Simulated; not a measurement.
Starting geometry of a relaxation of a model of amorphous Si24O51Ga2, as a machine-learned potential (CHGNet) left it. It is a model cell: composition and starting density were chosen by hand, and all elements were melted together.

```
Ga2O51Si24
1.0
   10.47069     0.00000     0.00000
    0.00000    10.47069     0.00000
    0.00000     0.00000    10.47069
Si O Ga
24 51 2
Cartesian
  7.41981   9.45410   0.96982
  4.16395   8.22610   7.56031
  4.31018   3.56737   3.22629
  8.88854   1.57781  10.22625
  8.98373   2.68701   4.07530
  2.43049   9.31291   3.41335
  9.66771   4.06512   1.29451
  9.36336   7.08600   0.17976
  3.21094   6.82501   5.11055
  3.53496   2.70774   5.93934
  1.13638   9.39297   7.63926
  1.03068   1.06352   5.19906
  5.42156   0.41422   6.32089
  5.40835   6.25061   2.86601
  9.07022   7.39142   7.47758
  2.34428   4.39890   1.17023
  1.91003   7.58079   0.97231
  4.83539   7.95012   0.10508
  7.29895   0.07386   3.82215
  3.74648   0.91700   1.78675
  6.86298   2.52638   8.17792
  4.17581   2.42065   9.86052
  1.63745   4.23680   6.24982
  9.01850   4.33007   6.67895
  8.38968   8.11907   1.00102
 10.41081   1.67783   9.77198
  4.72887   1.31512   0.50622
  5.50576   2.96274   9.01019
  0.79622   3.92413   0.94896
 10.41141   8.31359   7.24065
  6.02468   0.00096   4.87019
  4.37023   1.98071   2.89227
  6.65395   6.87035   3.73630
  9.49561   3.67265   2.88668
  3.75579   9.95309   2.66087
  4.39380   3.57783   4.87953
  2.01407   5.64326   5.46599
  8.87766   7.09756   9.07860
  8.40146   0.20959   0.52201
  2.82587   4.03287   2.69897
  8.54365   3.74155   5.24188
  3.43575   3.73106   0.13436
  6.05219   9.06368   0.11827
  0.18054   3.91851   6.87140
  7.86456   3.78547   7.71468
  6.38473   1.58121   6.92469
  5.48811   4.59331   2.69768
  3.24444   8.34313   0.36327
  1.00031   0.23075   6.58464
  2.98268   3.77042   7.08602
  1.64504   0.14439   4.03034
  4.05335   6.39261   3.79551
  2.22144   1.05445   1.23636
  7.83700   1.55485   8.99281
  0.47300   7.52835   0.19689
  4.20891   7.03234   6.40100
  6.79629   9.95536   2.39542
  1.91861   2.60092   5.32507
  7.74009   7.98293   6.71938
  2.60250   8.67468   7.49151
  5.10289   9.53866   7.18741
  9.21478   5.59666   0.88574
  4.73068   7.55118   8.95471
  8.66478   3.00017   0.57333
  1.06455   9.84768   9.16289
  8.37674   9.43308   4.35780
  9.19031   5.93126   6.72308
  3.96822   1.18665   6.13998
  2.37920   6.02356   1.09513
  1.58132   8.39467   2.36068
  2.62195   8.29609   4.69792
  5.24436   6.88884   1.33837
 10.12314   1.70357   4.70799
  7.79845   1.63386   3.67875
  3.03376   1.67921   8.97833
  7.51793   7.92897   4.92009
  1.59797   0.95079   9.94271
```

All values below come from PBE, scalar-relativistic without spin-orbit coupling (plane waves to 420 eV, PAW). Sampling: the zone centre alone; Fermi-Dirac width 0.02 eV; no spin polarisation. The cell may change its shape at fixed volume.

Cut-offs for bonds: Si-Si 2.60 Å, Si-O 2.04 Å, Si-Ga 2.56 Å, O-O 1.58 Å, O-Ga 2.26 Å, Ga-Ga 2.68 Å. Two cations that share two anions don't count as bonded, nor two that share one unless they lie closer than Si-Si 2.38 Å, Si-Ga 2.49 Å, Ga-Ga 2.61 Å.

**Question.** What does the relaxation do?

**Answer.** The energy falls by 18 meV/atom in 13 steps, and the largest force component goes from 0.38 to 0.011 eV/Å. Self-consistency was reached. Stress components of up to 2.3 GPa stay. Mean coordination at one set of cut-offs (metal atoms count anions alone where O, N, F or Cl are present): Si 4.00 to 4.00, O 2.02 to 2.02, Ga 3.50 to 3.50.

**Question.** Which 12 atoms move most, and how (Å, apart from the cell's own change and a common shift)?

**Answer.** 
```json
[
 {"atom": "O54", "dx": "-0.29", "dy": "-0.05", "dz": "0.31"},
 {"atom": "O59", "dx": "-0.01", "dy": "-0.40", "dz": "0.06"},
 {"atom": "O66", "dx": "-0.11", "dy": "0.14", "dz": "0.28"},
 {"atom": "O75", "dx": "-0.17", "dy": "0.23", "dz": "-0.05"},
 {"atom": "O67", "dx": "0.24", "dy": "-0.13", "dz": "0.09"},
 {"atom": "O26", "dx": "-0.13", "dy": "0.13", "dz": "-0.21"},
 {"atom": "O39", "dx": "0.21", "dy": "-0.07", "dz": "0.11"},
 {"atom": "Ga77", "dx": "-0.19", "dy": "0.13", "dz": "-0.06"},
 {"atom": "O57", "dx": "0.10", "dy": "-0.20", "dz": "0.07"},
 {"atom": "O45", "dx": "0.16", "dy": "-0.14", "dz": "0.08"},
 {"atom": "Si15", "dx": "0.02", "dy": "-0.21", "dz": "0.08"},
 {"atom": "Si20", "dx": "-0.17", "dy": "0.09", "dz": "-0.10"}
]
```
